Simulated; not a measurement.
## How the formation enthalpy of CsCl-type IrAl (model structure) moves with the method

No measured value is used here.

```csv
level (code),value (eV/atom)
PBE-D3(BJ),-0.965
PBE-D4,-0.963
rVV10,-0.887
r²SCAN-D4,?
r²SCAN+rVV10,-1.016
```

Problem. Fill in the missing entries.

Solution. 
- r²SCAN-D4, value (eV/atom): -1.049

Density-functional levels without +SOC have no spin–orbit coupling, which shifts binding energies of heavy elements. Each level is taken at its own relaxed cell. The program's density-functional and Hartree–Fock values are scalar-relativistic unless marked +SOC, with PAW data made under PBE.

A model structure was made by putting elements into a prototype or built by hand; it is no filed structure, need not be a known phase, and can be a saddle point held by its symmetry.
